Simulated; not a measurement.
# Effect of tensor shear ε_xz = +1.33 % on Ba

Consider Ba in the bcc (W type) structure (space group Im-3m, No. 229; a = 5.0243 Å; relaxed with 0.1 eV smearing). Axes: x, y, z lie along the cube axes.

One thing is altered: a pure shear with ε_xz = ε_zx = 0.0133; the atoms relax in the strained cell.

The values are results of plane-wave PAW DFT at the PBE level (unnamed code 420 eV), no spin-orbit coupling, earlier PAW set, not measurements. Γ-centred 19×19×19 mesh, Fermi–Dirac width 0.1 eV.

| quantity | base | changed | shift |
|---|---|---|---|
| volume per atom | 63.41 Å³ | 63.40 Å³ | -0.01 Å³ |
| space group | Im-3m (No. 229) | Fmmm (No. 69) | – |
| shortest interatomic distance | 4.351 Å | 4.313 Å | -0.038 Å |
| energy relative to the base (free energy F) | 0 meV/atom | +1.4 meV/atom | +1.4 meV/atom |
| pressure (mean of the normal stresses, compression positive) | 0.0 GPa | 0.0 GPa | 0.0 GPa |
| band gap | zero | zero | – |
| stress (xx, yy, zz, yz, xz, xy; compression positive) | – | (0.0, 0.0, 0.0, 0.0, -0.3, 0.0) GPa | – |

Stability against distortions was not tested.
